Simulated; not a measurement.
## WTeS (P3m1, No. 156, 6 atoms in the cell; start mp-1023931)

The cell holds a bilayer, one WTe₂ layer on one WS₂ layer, with vacuum between its periodic images. It is neither a bulk crystal nor a Janus layer with S and Te on the same W. The shared in-plane lattice stretches WS₂ and compresses WTe₂, and the gaps are those of this strained stack.

Level of theory: PBEsol (PAW).

Run with plane-wave cutoff 520 eV, 12×12×2 k mesh (along the axes of the cell as run), Fermi–Dirac smearing 0.01 eV, no spin polarisation, scalar-relativistic PAW data made under PBE.

Cell (relaxed at this level):

```
WSTe
1.0
    3.30762     0.00000     0.00000
   -1.65381     2.86448     0.00000
    0.00000     0.00000    23.40859
Te W S
2 2 2
Cartesian
  0.00000   1.90965  12.27729
  0.00000   1.90965   8.49085
  0.00000   1.90965   3.70317
  1.65381   0.95483  10.38596
  1.65381   0.95483   2.19282
  1.65381   0.95483   5.21671
```

| Property | Result |
|---|---|
| band gap | 0.02 eV (under three smearing widths, so not firm) |
| smallest direct gap on the k points sampled | 0.23 eV |
| direct gap at Γ | 1.88 eV |

Note: the run has no spin polarisation, so it can have missed a magnetic state; the relaxation could not lower the start's symmetry, so the cell can be a saddle point above a distorted one; the level has no dispersion term, so the spacing between the two layers is uncertain, and the cell's length along c only sets the vacuum.

Spin–orbit coupling is not included; it can close the smallest gap of 0.02 eV.

The result took very roughly 2.6 core-minutes.

A start named mp-… is a Materials Project structure, which need not be a measured phase.
